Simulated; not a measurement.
## A worked fit of the energy against the vacuum, with one run withheld: a (111) slab of Si (cut from a parent of space group no. 227; 6 atoms in the cell)

```yaml
crystal:
  lattice:
    - [3.82878, 0.00000, 0.00000]
    - [1.91439, 3.31582, 0.00000]
    - [0.00000, 0.00000, 38.59698]
  atoms:
    - { symbol: Si, position: [0.25000, 0.25000, 0.38863] }
    - { symbol: Si, position: [0.25000, 0.25000, 0.44938] }
    - { symbol: Si, position: [0.58333, 0.58333, 0.46963] }
    - { symbol: Si, position: [0.58333, 0.58333, 0.53038] }
    - { symbol: Si, position: [0.91667, 0.91667, 0.55062] }
    - { symbol: Si, position: [0.91667, 0.91667, 0.61137] }
```

Method of the run: PBEsol, default PAW files made with PBE (plane waves).

Base settings: basis.ecutwfc = 420 eV; kpoints.mp_grid.grid = 7 7 1; hamiltonian.xc = pbesol; hamiltonian.pseudopotentials = {kind: paw} (the program's default PAW files); scf.occupations.method = fermi_dirac; scf.occupations.width = 0.01 eV.

The last step of the ladder, which sets the zero, is vacuum between outermost atoms (Å) = 30.0.

The starting cell has typed, rounded lattice constants, without a prior relaxation at this level. The slab is cut from that crystal, and its faces are unrelaxed. The cut leaves each outermost atom with one bond and three dangling ones; the usual (111) face of Si has one dangling bond per surface atom. Its lattice was rescaled by up to half a per cent. Spin polarisation is off, though cut faces can carry moments; the slab shows no gap.

The differences are negative here: closer images bind.

An empirical form: the interaction of two facing surfaces decays exponentially with the gap, by the tails of the wave functions or, on ionic faces, by the in-plane pattern of charges: ln|ΔF| = a + b·d. One k-point is taken across the vacuum.

| vacuum (Å) | size of F less the last step's (meV/atom) | ln of it |
|---|---|---|
| 3.0 | 38.34 | 3.646 |
| 4.0 | 9.08 | 2.206 |
| 5.0 | 2.49 | 0.912 |
| 6.0 | ? | ? |
| 7.0 | 0.33 | -1.109 |

Q: Fit the line to the 4 rows given and predict the withheld one.

A: Means: x̄ = 4.7500, ȳ = 1.4138. Σ(x − x̄)(y − ȳ) = -10.30 and Σ(x − x̄)² = 8.750, so b = -1.177 and a = ȳ − b·x̄ = 7.0046; the decay length is 0.85 Å. The largest residual of the fitted rows is 0.21. At x = 6.0 the line gives -0.057, that is 0.94 meV/atom. The run gave 0.86 meV/atom, a miss of 0.08 meV/atom (9 %). The table is a window of a longer ladder. The rows were chosen because the form fits them, the withheld one included, so this shows the method and is no test of the form.

Left out of this page: 7 runs of the series outside the window shown, repeating another row's setting, or not comparable.

Keys are those of the program.
